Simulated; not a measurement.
A 32-atom cell of Ga(P,As) started in the zinc blende structure, site fractions P 0.500, As 0.500, short-range order -0.33 in the first shell of the mixed sites (0 is random, a negative value favours unlike neighbours), space group P-4m2 at the end, an ordered arrangement that its symmetry holds. The mixed sublattice has 16 sites.

The mixing enthalpy is taken against the end members in the zinc blende type, relaxed in the same cell and mesh.

All values below come from PBE (plane waves to 420 eV, PAW). Scalar-relativistic, without spin–orbit coupling; PBE gaps are too small against experiment. Its k-point mesh 3×3×3, Fermi–Dirac width 0.01 eV.

```tsv
cell	energy at zero smearing (eV)
GaP	-72632.950
GaAs	-138237.745
Ga2AsP	-105435.057
```

Work out the mixing enthalpy per mixed site and the interaction parameter Ω of a regular solution.

With x = 8/16 of the second end member, ΔH = [-105435.057 − 8/16 × (-72632.950) − 8/16 × (-138237.745)] / 16 = 18 meV against the separate end members. Ω = ΔH / x(1 − x) = 73 meV.
